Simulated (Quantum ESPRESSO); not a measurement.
Worked example: self-consistent single point of FeO2 (R3m, 12 atoms in the cell) in Quantum ESPRESSO

Method: PBEsol+U, PSlibrary PAW (PBE) pseudopotentials (plane waves; Quantum ESPRESSO).

The input file:

```fortran
&CONTROL
  calculation = 'scf'
  prefix = 'pwscf'
  outdir = './tmp/'
  pseudo_dir = './'
  tprnfor = .true.
  tstress = .true.
/
&SYSTEM
  ibrav = 0
  nat = 12
  ntyp = 2
  ecutwfc = 55
  ecutrho = 330
  occupations = 'smearing'
  smearing = 'gaussian'
  degauss = 0.0036749
  nspin = 2
  starting_magnetization(1) = 0.500
  input_dft = 'pbesol'
/
&ELECTRONS
  conv_thr = 1.0e-11
  mixing_beta = 0.3
/
ATOMIC_SPECIES
Fe    55.8450  Fe.pbe-n-kjpaw_psl.1.0.0.UPF
O     15.9990  O.pbe-n-kjpaw_psl.0.1.UPF
ATOMIC_POSITIONS {crystal}
Fe    0.760430000    0.760430000    0.760430000
Fe    0.369430000    0.369430000    0.885100000
Fe    0.885100000    0.369430000    0.369430000
Fe    0.369430000    0.885100000    0.369430000
O     0.155150000    0.629420000    0.629420000
O     0.629420000    0.155150000    0.629420000
O     0.629420000    0.629420000    0.155150000
O     0.623200000    0.623200000    0.623200000
O     0.127210000    0.127210000    0.127210000
O     0.127530000    0.127530000    0.573540000
O     0.573540000    0.127530000    0.127530000
O     0.127530000    0.573540000    0.127530000
K_POINTS {automatic}
4 4 4  0 0 0
CELL_PARAMETERS {bohr}
   5.484105050     3.166249527     8.646591172
  -5.484105050     3.166249527     8.646591172
   0.000000000    -6.332499054     8.646591172
HUBBARD {ortho-atomic}
U Fe-3d 5.3
```

Output, abridged:

```
     file Fe.pbe-n-kjpaw_psl.1.0.0.UPF: wavefunction(s)  4S 4P 3D renormalized
     file O.pbe-n-kjpaw_psl.0.1.UPF: wavefunction(s)  2P renormalized

     Message from routine setup:
     using ibrav=0 with symmetry is DISCOURAGED, use correct ibrav instead
     G-vector sticks info
     --------------------
     sticks:   dense  smooth     PW     G-vecs:    dense   smooth      PW
     Sum        2647    1775    507                91195    49673    7635

     bravais-lattice index     =            0
     lattice parameter (alat)  =      10.7175  a.u.
     unit-cell volume          =     900.8388 (a.u.)^3
     number of atoms/cell      =           12
     number of atomic types    =            2
     number of electrons       =        80.00
     number of Kohn-Sham states=           48
     kinetic-energy cutoff     =      55.0000  Ry
     charge density cutoff     =     330.0000  Ry
     scf convergence threshold =      1.0E-11
     mixing beta               =       0.3000
     number of iterations used =            8  plain     mixing
     Exchange-correlation= PBESOL
                           (   1   4  10   8   0   0   0)
     Hubbard projectors: ortho-atomic
     Hubbard parameters of DFT+U (Dudarev formulation) in eV:
     U(Fe-3d) =  5.3000

     crystal axes: (cart. coord. in units of alat)
               a(1) = (   0.511698   0.295429   0.806776 )
               a(2) = (  -0.511698   0.295429   0.806776 )
               a(3) = (   0.000000  -0.590858   0.806776 )

     reciprocal axes: (cart. coord. in units 2 pi/alat)
               b(1) = (  0.977139  0.564151  0.413167 )
               b(2) = ( -0.977139  0.564151  0.413167 )
               b(3) = (  0.000000 -1.128303  0.413167 )

     ./Fe.pbe-n-kjpaw_psl.1.0.0.UPF
     Pseudo is Projector augmented-wave + core cor, Zval =  8.0
     Shape of augmentation charge: PSQ
     Using radial grid of 1191 points,  6 beta functions with:
   [... lines left out ...]
        k(    9) = (   0.0000000   0.8462272   0.0000000), wk =   0.0937500
        k(   10) = (   0.0000000   0.5641515   0.1032918), wk =   0.0937500
        k(   11) = (   0.7328543   0.4231136  -0.3098755), wk =   0.0937500
        k(   12) = (   0.7328543   0.1410379  -0.2065837), wk =   0.0937500
        k(   13) = (   0.0000000   0.0000000  -0.6197510), wk =   0.0156250

     Dense  grid:    91195 G-vectors     FFT dimensions: (  64,  64,  64)

     Smooth grid:    49673 G-vectors     FFT dimensions: (  54,  54,  54)

     Initial potential from superposition of free atoms

     starting charge      79.9979, renormalised to      80.0000

     STARTING HUBBARD OCCUPATIONS:

     =================== HUBBARD OCCUPATIONS ===================
     ------------------------ ATOM    1 ------------------------
     Tr[ns(  1)] (up, down, total) =   5.00000  1.30000  6.30000
     Atomic magnetic moment for atom   1 =   3.70000
     SPIN  1
     eigenvalues:
       1.000  1.000  1.000  1.000  1.000
     SPIN  2
     eigenvalues:
       0.260  0.260  0.260  0.260  0.260
   [... 3 blocks of this kind left out ...]

     Number of occupied Hubbard levels =   25.2000

     Atomic wfc used for Hubbard projectors are orthogonalized
     Self-consistent Calculation

     iteration #  1     ecut=    55.00 Ry     beta= 0.30
     Davidson diagonalization with overlap
     ethr =  1.00E-02,  avg # of iterations =  2.0

     =================== HUBBARD OCCUPATIONS ===================
     ------------------------ ATOM    1 ------------------------
     Tr[ns(  1)] (up, down, total) =   4.81811  0.33329  5.15139
     Atomic magnetic moment for atom   1 =   4.48482
     SPIN  1
     eigenvalues:
       0.941  0.941  0.962  0.987  0.987
     SPIN  2
     eigenvalues:
       0.041  0.041  0.083  0.084  0.084
   [... 3 blocks of this kind left out ...]

     Number of occupied Hubbard levels =   19.4820

     total energy              =    -883.80381489 Ry
     estimated scf accuracy    <       7.86011361 Ry

     total magnetization       =    16.00 Bohr mag/cell
     absolute magnetization    =    16.94 Bohr mag/cell

     iteration #  2     ecut=    55.00 Ry     beta= 0.30
     Davidson diagonalization with overlap
     ethr =  9.83E-03,  avg # of iterations =  2.8

   [... lines left out ...]
     estimated scf accuracy    <          1.6E-11 Ry

     total magnetization       =    16.00 Bohr mag/cell
     absolute magnetization    =    16.53 Bohr mag/cell

     iteration # 35     ecut=    55.00 Ry     beta= 0.30
     Davidson diagonalization with overlap
     ethr =  1.00E-13,  avg # of iterations =  1.8

     Magnetic moment per site  (integrated on atomic sphere of radius R)
     atom   1 (R=0.133)  charge=  4.8498  magn=  3.6705
     atom   2 (R=0.133)  charge=  4.8559  magn=  3.1688
     atom   3 (R=0.133)  charge=  4.8559  magn=  3.1688
     atom   4 (R=0.133)  charge=  4.8559  magn=  3.1688
     atom   5 (R=0.133)  charge=  5.0347  magn=  0.1076
     atom   6 (R=0.133)  charge=  5.0347  magn=  0.1076
     atom   7 (R=0.133)  charge=  5.0347  magn=  0.1076
     atom   8 (R=0.133)  charge=  5.0333  magn=  0.1405
     atom   9 (R=0.133)  charge=  4.9578  magn=  0.1507
     atom  10 (R=0.133)  charge=  4.9441  magn=  0.0459
     atom  11 (R=0.133)  charge=  4.9441  magn=  0.0459
     atom  12 (R=0.133)  charge=  4.9441  magn=  0.0459
     End of self-consistent calculation

     =================== HUBBARD OCCUPATIONS ===================
     ------------------------ ATOM    1 ------------------------
     Tr[ns(  1)] (up, down, total) =   4.93589  0.84762  5.78351
     Atomic magnetic moment for atom   1 =   4.08828
     SPIN  1
     eigenvalues:
       0.982  0.982  0.985  0.994  0.994
     SPIN  2
     eigenvalues:
       0.106  0.106  0.191  0.222  0.222
   [... 3 blocks of this kind left out ...]

     Number of occupied Hubbard levels =   23.3905

 ------ SPIN UP ------------

          k = 0.0000 0.0000 0.0000 (  6207 PWs)   bands (ev):

   -13.4474 -12.3520 -12.1083 -12.1083 -11.9823 -11.5361 -11.5361 -11.4452
    -3.3769  -2.6874  -2.6874  -2.5891  -2.5703  -2.5703  -2.2411  -2.2074
    -2.2074  -1.8720  -1.8576  -1.8576  -1.3727  -1.3727  -1.2305  -1.2305
    -0.6353  -0.0355   0.2081   0.3661   0.3661   1.1949   1.1949   1.5373
     1.5373   2.3658   2.9509   2.9518   3.1840   3.1840   3.9261   3.9261
     4.1110   5.0649   5.0649   5.1441   5.5119   5.5119   5.9518   6.0577

          k = 0.0000-0.2821 0.1033 (  6205 PWs)   bands (ev):

   -13.2865 -12.4030 -12.2009 -12.1141 -12.0132 -11.5590 -11.5353 -11.4674
    -3.2270  -2.7762  -2.6532  -2.5800  -2.4966  -2.4398  -2.2589  -2.2075
    -2.1055  -1.9120  -1.6897  -1.6680  -1.4581  -1.3947  -1.3130  -1.2508
    -0.7665  -0.4505  -0.2414  -0.0023   0.8398   1.0986   1.4304   1.8850
     2.1973   2.4859   2.8899   3.0464   3.1175   3.4164   3.7783   4.0038
     4.1168   4.5465   4.9705   5.1227   5.3628   5.4123   5.6601   5.8449

   [... 11 blocks of this kind left out ...]

 ------ SPIN DOWN ----------

          k = 0.0000 0.0000 0.0000 (  6207 PWs)   bands (ev):

   -13.1595 -11.8589 -11.5986 -11.5986 -11.4965 -11.2768 -11.2768 -11.0963
    -0.5850  -0.0928  -0.0928   0.8420   0.9974   0.9974   1.2462   1.2558
     1.2558   1.2718   2.0442   2.0442   2.1172   3.0129   3.1818   3.1818
     3.8408   3.8408   4.1880   4.2433   4.2433   4.8683   4.8683   4.9136
     7.0804   7.0804   7.2529   7.2529   7.4476   7.6790   7.6790   7.7401
   [... lines left out ...]
     the Fermi energy is     6.5975 ev
!    total energy              =    -885.91146912 Ry
     total magnetization       =    16.00 Bohr mag/cell
     absolute magnetization    =    16.53 Bohr mag/cell
   [... lines left out ...]

     convergence has been achieved in  35 iterations

     Forces acting on atoms (cartesian axes, Ry/au):

     atom    1 type  1   force =     0.00000000    0.00000000    0.00958377
     atom    2 type  1   force =     0.00000000   -0.00947236    0.01368601
     atom    3 type  1   force =     0.00820331    0.00473618    0.01368601
     atom    4 type  1   force =    -0.00820331    0.00473618    0.01368601
     atom    5 type  2   force =     0.01284118    0.00741386   -0.01164724
     atom    6 type  2   force =    -0.01284118    0.00741386   -0.01164724
     atom    7 type  2   force =     0.00000000   -0.01482772   -0.01164724
     atom    8 type  2   force =     0.00000000    0.00000000   -0.01548304
     atom    9 type  2   force =     0.00000000    0.00000000   -0.01413626
     atom   10 type  2   force =    -0.00000000   -0.00729769    0.00463974
     atom   11 type  2   force =     0.00631999    0.00364885    0.00463974
     atom   12 type  2   force =    -0.00631999    0.00364885    0.00463974

     Total force =     0.051511     Total SCF correction =     0.000003

          total   stress  (Ry/bohr**3)                   (kbar)     P=       48.24
   0.00034066  -0.00000000  -0.00000000           50.11       -0.00       -0.00
   0.00000000   0.00034066   0.00000000            0.00       50.11        0.00
   0.00000000   0.00000000   0.00030238            0.00        0.00       44.48

   JOB DONE.
```

The run converged in 35 iterations, to a ferromagnetic state. With 80 electrons and a moment of 16.00 Bohr magnetons, all 48 spin-up bands are full, so the default band count leaves no empty spin-up states and caps the moment at this value. The Fermi energy, and whether the spin-up channel is metallic, can't be trusted from this run, and the energy, forces and stress may shift too. Repeat it with a larger `nbnd` before using them.

The starting cell comes from a database of computed structures (which also holds hypothetical and non-ambient phases and stackings), without a prior relaxation at this level. Its lattice was rescaled by a random factor within 2.5 % of one. The magnetic order is the one reached from the typed start; others were not searched systematically. With U or open f shells several self-consistent states can exist. With a pressure of about 5 GPa the cell is away from its equilibrium volume at this level.

Cost on one core of a shared machine: roughly 10 min.
